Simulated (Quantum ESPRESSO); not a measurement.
A self-consistent single point of Sc (P1, 4 atoms in the cell) with Quantum ESPRESSO.

Method of the run: PBE, SSSP 1.1.2 efficiency (PBE) pseudopotentials (plane waves; Quantum ESPRESSO).

The change in words: atoms moved at random. Reference geometry:
```xyz
4
Lattice="3.2190 0.0000 0.0000 -1.6095 2.7877 0.0000 0.0000 0.0000 10.3572" Properties=species:S:1:pos:R:3 pbc="T T T"
Sc     0.0000     0.0000     0.0000
Sc     0.0000     0.0000     5.1786
Sc     0.0000     1.8585     2.5893
Sc     1.6095     0.9292     7.7679
```

Reference input (self-consistent single point, DFT, PBE, plane waves, SSSP 1.1.2 efficiency (PBE) pseudopotentials): ecutwfc = 60 Ry; occupations = smearing; smearing = fd; degauss = 0.0036749 Ry; potentials = {Sc: Sc_ONCV_PBE-1.0.oncvpsp.upf}; K_POINTS = automatic 8 8 3 0 0 0; conv_thr = 1e-10 Ry. This run's input differs from it in these lines:

```diff
@@ -23,6 +23,6 @@
 ATOMIC_POSITIONS {crystal}
-Sc    0.0000000000    0.0000000000    0.0000000000
-Sc    0.0000000000    0.0000000000    0.5000000000
-Sc    0.3333333333    0.6666666667    0.2500000000
-Sc    0.6666666667    0.3333333333    0.7500000000
+Sc    0.0172900000    0.0025950000    0.0047810000
+Sc   -0.0065960000    0.0194770000    0.4989360000
+Sc    0.3150700000    0.6465020000    0.2455410000
+Sc    0.6742360000    0.3314260000    0.7507410000
 K_POINTS {automatic}
@@ -30,4 +30,4 @@
 CELL_PARAMETERS {angstrom}
-   3.2190043621     0.0000000000     0.0000000000
-  -1.6095021810     2.7877395525     0.0000000000
+   3.2190050000     0.0000000000     0.0000000000
+  -1.6095020000     2.7877390000     0.0000000000
    0.0000000000     0.0000000000    10.3571670000
```

Output (repeated stretches shortened):

```
     Self-consistent Calculation

     iteration #  1     ecut=    60.00 Ry     beta= 0.70

     Threshold (ethr) on eigenvalues was too large:
     Diagonalizing with lowered threshold

     total energy              =    -367.37344653 Ry
     estimated scf accuracy    <       0.11406142 Ry

     iteration #  2     ecut=    60.00 Ry     beta= 0.70
     c_bands:  1 eigenvalues not converged
     c_bands:  1 eigenvalues not converged
     c_bands:  2 eigenvalues not converged
     c_bands:  1 eigenvalues not converged
     c_bands:  1 eigenvalues not converged
   [... 4 lines left out ...]
     c_bands:  1 eigenvalues not converged
   [... lines left out ...]
     c_bands:  1 eigenvalues not converged
     c_bands:  1 eigenvalues not converged

     total energy              =    -366.79375919 Ry
     estimated scf accuracy    <      19.47299061 Ry

     iteration #  3     ecut=    60.00 Ry     beta= 0.70

     total energy              =    -367.43199403 Ry
     estimated scf accuracy    <       0.09057613 Ry

   [... 14 blocks of this kind left out ...]

     iteration # 18     ecut=    60.00 Ry     beta= 0.70

     total energy              =    -367.44867830 Ry
     estimated scf accuracy    <          1.3E-10 Ry

     iteration # 19     ecut=    60.00 Ry     beta= 0.70
     End of self-consistent calculation

     the Fermi energy is    10.1951 ev

!    total energy              =    -367.44867830 Ry
     estimated scf accuracy    <          3.3E-11 Ry
     smearing contrib. (-TS)   =      -0.00446482 Ry
     internal energy E=F+TS    =    -367.44421348 Ry

     convergence has been achieved in  19 iterations

     Forces acting on atoms (cartesian axes, Ry/au):

     atom    1 type  1   force =    -0.00229677   -0.00251310   -0.01279843
     atom    2 type  1   force =     0.00215899   -0.00415006   -0.00104162
     atom    3 type  1   force =     0.00168067    0.00468207    0.01249087
     atom    4 type  1   force =    -0.00154288    0.00198110    0.00134918

     Total force =     0.019679     Total SCF correction =     0.000019

          total   stress  (Ry/bohr**3)                   (kbar)     P=       34.53
   0.00023272  -0.00001264   0.00000094           34.23       -1.86        0.14
  -0.00001264   0.00025388   0.00000291           -1.86       37.35        0.43
   0.00000094   0.00000291   0.00021759            0.14        0.43       32.01

   JOB DONE.
```

The run converged in 19 iterations. Against the reference run the free energy rises by 6.4 meV/atom, the pressure hardly changes (3.40 to 3.45 GPa) and the largest force goes from 0.000 to 0.346 eV/Å. The full log also holds: “c_bands:  2 eigenvalues not converged”.

The starting cell was generated: these elements placed on a structure prototype, without a prior relaxation; it need not be a known phase or ordering of this composition. Its lattice was rescaled by a random factor within 2.5 % of one. For this run, on top of that: atoms moved at random. With a pressure of about 3 GPa the cell is away from its equilibrium volume at this level.

Cost on one core of a shared machine: roughly 10 min.
